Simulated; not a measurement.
Input:

```
CELL_PARAMETERS angstrom
      4.53197     0.00000     0.00000
      0.00000     4.53197     0.00000
      0.00000     0.00000    27.81833
ATOMIC_POSITIONS crystal
  Te 0.25000 0.75000 0.27079
  Sn 0.75000 0.25000 0.27604
  Te 0.75000 0.25000 0.38396
  Sn 0.25000 0.75000 0.38080
  Te 0.25000 0.75000 0.50000
  Sn 0.75000 0.25000 0.50000
  Te 0.75000 0.25000 0.61604
  Sn 0.25000 0.75000 0.61920
  Te 0.25000 0.75000 0.72921
  Sn 0.75000 0.25000 0.72396
```

No spin polarisation.

All numbers come from an electronic-structure code, PBE, PAW, cutoff 420 eV, scalar-relativistic without spin-orbit coupling. Γ-centred 10×10×1 mesh, Fermi–Dirac width 0.05 eV. The cell is a slab with vacuum along z.

Problem. Predict the gap character and band gap.

Solution. 
```json
{
 "gap_character": "direct at X",
 "band_gap": "0.39 eV"
}
```

With Te present, leaving out spin-orbit coupling can change the band edges. Whether these cells are dynamically stable was not tested. The cell was made from SnTe in the rock salt structure (space group Fm-3m, No. 225) by this change: a free-standing slab of 5 layers (10 atoms, 2 a layer) is cut normal to the z axis, with 15 Å of vacuum and the in-plane cell held at bulk.
